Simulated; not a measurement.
## Habitual settings against a tight run: a (111) slab of BN (cut from a parent of space group no. 216; 24 atoms in the cell)

Self-consistent single point.

```xyz
24
Lattice="5.0274 0.0000 0.0000 2.5137 4.3539 0.0000 0.0000 0.0000 19.7570" Properties=species:S:1:pos:R:3 pbc="T T T"
B      0.5888     0.3400     7.0000
B      4.3594     2.5169     7.0000
B      1.8457     2.5169     7.0000
B      3.1025     0.3400     7.0000
B      5.6163     3.2426     9.0935
B      1.8457     1.0656     9.0935
B      4.3594     1.0656     9.0935
B      3.1025     3.2426     9.0935
B      3.1025     1.7913    11.1869
B      6.8731     3.9682    11.1869
B      4.3594     3.9682    11.1869
B      5.6163     1.7913    11.1869
N      0.5888     0.3400     8.5701
N      4.3594     2.5169     8.5701
N      1.8457     2.5169     8.5701
N      3.1025     0.3400     8.5701
N      5.6163     3.2426    10.6636
N      1.8457     1.0656    10.6636
N      4.3594     1.0656    10.6636
N      3.1025     3.2426    10.6636
N      3.1025     1.7913    12.7570
N      6.8731     3.9682    12.7570
N      4.3594     3.9682    12.7570
N      5.6163     1.7913    12.7570
```

Computed with PBE, PAW files (plane waves).

Base settings: basis.ecutwfc = 30.9 Ry; kpoints.mp_grid.grid = 6 6 1; hamiltonian.xc = pbe; hamiltonian.pseudopotentials = {kind: paw} (the program's default PAW files); scf.occupations.method = fermi_dirac; scf.occupations.width = 0.0037 Ry.

Tight run (finer mesh or higher cutoff; not a proven limit): basis.ecutwfc: 30.9 Ry → 43.4 Ry; kpoints.mp_grid.grid: 6 6 1 → 9 9 1; scf.convergence.dr2_threshold: default (1e-07 eV) → 1e-09 eV. It gave Fermi level (on the code's own zero) -0.64 eV; pressure averaged over the cell with its vacuum -3.74 GPa; largest force (vector length) 1.465 eV/Å.

Quick runs, as changes from the base:
- A: the base itself
- B: kpoints.mp_grid.grid: 6 6 1 → 4 4 1
- C: basis.ecutwfc: 30.9 Ry → 21.7 Ry; kpoints.mp_grid.grid: 6 6 1 → 8 8 1; hamiltonian.xc: pbe → lda; scf.occupations.method: fermi_dirac → gaussian; scf.occupations.width: 0.0037 Ry → 0.02 Ry [LDA (PW92)]
- D: basis.ecutwfc: 30.9 Ry → 15.4 Ry; kpoints.mp_grid.grid: 6 6 1 → 8 8 1
- E: basis.ecutwfc: 30.9 Ry → 18.4 Ry; scf.occupations.method: fermi_dirac → cold; scf.occupations.width: 0.0037 Ry → 0.02 Ry
- F: basis.ecutwfc: 30.9 Ry → 15.4 Ry; kpoints.mp_grid.grid: 6 6 1 → 4 4 1; scf.occupations.method: fermi_dirac → gaussian; scf.occupations.width: 0.0037 Ry → 0.0367 Ry; scf.convergence.dr2_threshold: default (1e-07 eV) → 0.001 eV

Energies are extrapolated to zero smearing width, which holds to low order in the width alone.

Dashes: energy of C, another energy zero.

† marks runs with another functional, U, potentials or spin treatment: their distance from the tight run is not a convergence error alone.

The count of work is k-points × plane waves × bands × iterations; it is no time. 

The starting cell comes from a database of computed structures (which also holds hypothetical and non-ambient phases and stackings), without a prior relaxation at this level. The slab is cut from that crystal, and its faces are unrelaxed. Its lattice was rescaled in the plane by a random factor within 2.5 % of one. Spin polarisation is off, though cut faces can carry moments; the slab shows no gap. The two faces of this cut differ, and no dipole correction was used. In the base run, forces exceed 1 eV/Å.

```
run  energy less tight (meV/atom)  largest miss in a force vector (eV/Å)  count of work / tight
---  ----------------------------  -------------------------------------  ---------------------
A                             1.9                                  0.016                   0.31
B                             4.4                                  0.062                   0.19
C†                              –                                  0.453                   0.25
D                          1333.1                                  1.210                   0.14
E                           432.8                                  0.456                   0.13
F                          1332.5                                  1.190                  0.031
```

Among the runs at the tight run's level, the energy misses run from 1.9 to 1333.1 meV/atom.

Keys are those of the program.
